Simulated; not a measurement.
A run: TlBr with a change (uniaxial strain ε_zz = +2.50 %); PBEsol, spin-orbit coupling left out.

Input:

Input:
```yaml
crystal:
  lattice:
    - [3.9145347775, 0, 0]
    - [0, 3.9145347775, 0]
    - [0, 0, 4.0123981469]
  atoms:
    - { symbol: Tl, position: [0, 0, 0] }
    - { symbol: Br, position: [0.5, 0.5, 0.5] }
basis: { ecutwfc: 420, ecutrho_ratio: 4, xc_grid: 2, fft_grid_basis: typed }
kpoints: { mp_grid: { grid: [9, 9, 9] } }
hamiltonian:
  xc: pbesol
  dispersion: none
  pseudopotentials: { kind: paw }
scf: { occupations: { method: fermi_dirac, width: 0.05 }, convergence: { dr2_threshold: 0.0000000002 } }
relax: { f_tol: 0.005, max_steps: 50 }
output: { forces: true, stress: true }
checkpoint: { write: state.ck, write_every: 1000 }
```

Output (explanatory and most iteration lines left out):

```
Relaxation: its limit of steps is 50 (relax.max_steps)
Pseudopotential: Tl, paw, valence charge 13
Pseudopotential: Br, paw, valence charge 7
Crystal: 2 atoms, lattice volume = 61.484 Å³
Basis set: ecut = 420 eV, 1221 PW (Γ), exchange–correlation on 54×54×54 points (8 copies of the dense FFT grid, shifted against one another)
Bands: 14, of which v1, the nominal top of the filled ones, is band 10 counted from 1 (9 counted from 0)
Symmetry: 16 space group operations
Space group: P4/mmm (ITA 123), of the structure as read, at distance tolerance 3.9e-5 Å
k-points: 75 of 729
Functional: x = pbesol(κ = 0.804, μ = 0.12345679012345678), c = pbesol(β = 0.046)
SCF iter   1: F=—  HF=-14033.696704 eV  |F-HF|=—  |Δ(HF+E_count)|=         —  Δρ=2.63e-3  dr2=7.48e-3  ethr=1.77e-3  ⟨swp⟩=6.2  Hψ=5958  notcnv=0
SCF iter   2: F=—  HF=-14033.692881 eV  |F-HF|=—  |Δ(HF+E_count)|=   3.82e-3  Δρ=8.73e-4  dr2=3.21e-4  ethr=3.74e-5  ⟨swp⟩=2.0  Hψ=2426  notcnv=0
SCF 1 converged in 8 iterations: F = -14033.692936 eV  dr2 = 5.23e-12
relax step   1: F+E_penalty+E_count = -14033.69293589 eV  Δ(F+E_penalty+E_count) = +0.000e0 eV  max|allowed force component| = 2.465e-30 eV/Å  Δτ_max = 0.0000 Å  (8 SCF iters, accepted)
SCF converged after 8 iterations
Free energy (F): -14033.692936 eV
Internal energy: -14033.692936 eV  (E = F + TS)
E sigma→0 (E₀):  -14033.692936 eV
Fermi energy:    6.225534 eV
--- Forces (eV/Å), atoms counted from 1 ---
  atom   1  Tl    -0.00000000     0.00000000     0.00000000
  atom   2  Br     0.00000000     0.00000000     0.00000000
--- Stress (GPa, compression-positive) ---
       -0.432958       0.000000       0.000000
        0.000000      -0.432958       0.000000
        0.000000       0.000000      -1.029064
  P = ⅓ Tr σ = -0.6317 GPa (-6.317 kbar)
--- Relaxed structure (1 steps of the walk, 1 accepted, 0 SCFs on fresh bases) ---
  atoms:
    - { symbol: Tl, position: [0.0, 0.0, 0.0] }
    - { symbol: Br, position: [0.5, 0.5, 0.5] }
```

Spin-orbit coupling, missing from the scalar runs, can matter with Tl. Whether these cells are dynamically stable was not tested. The cell was made from TlBr in the CsCl type structure (space group Pm-3m, No. 221) by this change: uniaxial strain ε_zz = +2.50 %.
